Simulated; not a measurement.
Related cells compared by their work function (top / bottom face where they differ).

Cell A: a slab of W (bcc, Im-3m) cut along (110), 21 atoms, oblique cell of 6.37 × 5.51 Å (28.7 Å²), symmetry Cm within 0.02 Å, 10.4 Å thick under 16 Å of vacuum, in-plane vectors held at the crystal's; planes from bottom to top: W4 × 5 | F; added, foreign or displaced atoms, above the top plane: F bound to 3 W at 2.10–2.41 Å; spin state with PBE: run without spin, k-point mesh 9×10×1.
```yaml
crystal:
  lattice:
    - [6.36741, 0.00000, 0.00000]
    - [3.18370, 4.50244, 0.00000]
    - [0.00000, 0.00000, 26.37291]
  atoms:
    - { symbol: W, position: [0.00124, 0.99820, 0.30597] }
    - { symbol: W, position: [0.50054, 0.99820, 0.30597] }
    - { symbol: W, position: [0.00054, 0.49891, 0.30582] }
    - { symbol: W, position: [0.50130, 0.49736, 0.30586] }
    - { symbol: W, position: [0.75091, 0.49818, 0.38828] }
    - { symbol: W, position: [0.25086, 0.49826, 0.38828] }
    - { symbol: W, position: [0.75081, 0.99838, 0.38829] }
    - { symbol: W, position: [0.25095, 0.99812, 0.38804] }
    - { symbol: W, position: [0.00104, 0.99797, 0.47393] }
    - { symbol: W, position: [0.50094, 0.99810, 0.47392] }
    - { symbol: W, position: [0.00152, 0.49698, 0.47369] }
    - { symbol: W, position: [0.50064, 0.49876, 0.47375] }
    - { symbol: W, position: [0.75297, 0.49612, 0.55955] }
    - { symbol: W, position: [0.25091, 0.49617, 0.55956] }
    - { symbol: W, position: [0.75294, 0.99418, 0.55901] }
    - { symbol: W, position: [0.25094, 0.99807, 0.55963] }
    - { symbol: W, position: [0.00880, 0.98185, 0.64249] }
    - { symbol: W, position: [0.50936, 0.98184, 0.64248] }
    - { symbol: W, position: [0.99028, 0.51944, 0.64303] }
    - { symbol: W, position: [0.50780, 0.48436, 0.63996] }
    - { symbol: F, position: [0.15220, 0.19555, 0.70042] }
```

Cell B: a slab of W (bcc, Im-3m) cut along (110), 6 atoms, oblique cell of 3.18 × 2.76 Å (7.2 Å²), symmetry P2 within 0.02 Å, 10.5 Å thick under 16 Å of vacuum, in-plane vectors held at the crystal's; planes from bottom to top: W × 5 | F; added, foreign or displaced atoms, above the top plane: F bound to 2 W at 2.12 Å; spin state with PBE: run without spin, k-point mesh 18×20×1.
```xyz
6
Lattice="3.1837 0.0000 0.0000 1.5919 2.2512 0.0000 0.0000 0.0000 26.3729" Properties=species:S:1:pos:R:3 pbc="T T T"
W      0.1316    -0.0930     8.0382
W      1.7234    -0.0931    10.2123
W      0.1322    -0.0933    12.4720
W      1.7240    -0.0936    14.7224
W      0.1333    -0.0941    16.9158
F      0.9310     1.0298    18.5245
```

All numbers come from an electronic-structure code, plane waves with PAW, the program's default PAW set, cutoff 420 eV, 500 eV for r2SCAN. The structures are at rest with PBE, within the held lattices; other levels are single points on them. Neutral cells; Fermi-Dirac smearing of at most 0.10 eV in the solids, energies taken to zero width. The lattices are those relaxed with PBE, so at other levels the solids can be strained, which adds to the spread. Cells are local rest points, mostly with their start's symmetry. The runs are scalar-relativistic, without spin-orbit coupling. No Hubbard U is applied. No correction for cell size. A dispersion term ran beside these levels; it doesn't touch the electrons. Vacuum level less Fermi level; the slabs are metallic.

What does r2SCAN give for the work function (top / bottom face where they differ) of each cell (eV)?


```tsv
cell	r2SCAN
A	4.86
B	6.31 / 4.86
```

With r2SCAN the top face's value of B exceeds that of A by 1.45 eV.

And at the other levels?


```tsv
system	PBE
A	4.79
B	6.08 / 4.79
```

With PBE the top face's value of B exceeds that of A by 1.29 eV.
